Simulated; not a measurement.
Carrier doping in NbAgO3

The parent structure is NbAgO₃ in the cubic perovskite structure (space group Pm-3m, No. 221; a = 3.950 Å; a cell from a computed database, its experimental status unchecked).

Carriers are added at fixed cell with a uniform background; the Fermi–Dirac width is that of 300 K.

The values are results of PBEsol (PAW, no spin-orbit coupling), not measurements.

Notes on the quantities. Fermi level from band edge: Fermi level relative to the doped band's edge (positive inside the band; to 0.05 eV).

```csv
variant,gap between the host's bands,Fermi level from band edge,gap character
undoped,1.40 eV,–,"indirect, M → X"
electrons 2.0×10^21 cm⁻³,1.52 eV,+0.30 eV,"indirect, M → X"
electrons 3.0×10^21 cm⁻³,1.56 eV,+0.35 eV,"indirect, M → Γ"
electrons 1.0×10^22 cm⁻³,1.37 eV,+1.25 eV,"indirect, M → Γ"
electrons 2.0×10^22 cm⁻³,1.13 eV,+2.10 eV,"indirect, M → Γ"
holes 2.0×10^21 cm⁻³,1.46 eV,+0.10 eV,"indirect, M → X"
holes 3.0×10^21 cm⁻³,1.49 eV,+0.15 eV,"indirect, M → X"
holes 1.0×10^22 cm⁻³,1.69 eV,+0.20 eV,"indirect, M → X"
holes 2.0×10^22 cm⁻³,1.99 eV,+0.30 eV,"indirect, M → X"
```

Charged cell with a jellium background: band edges are those of the host's band count, energies are not comparable with the neutral cell, and many-body gap narrowing is missing. Stability against distortions was not tested. Many cubic perovskites are stable only at high temperature; tilts and polar distortions were not tested.
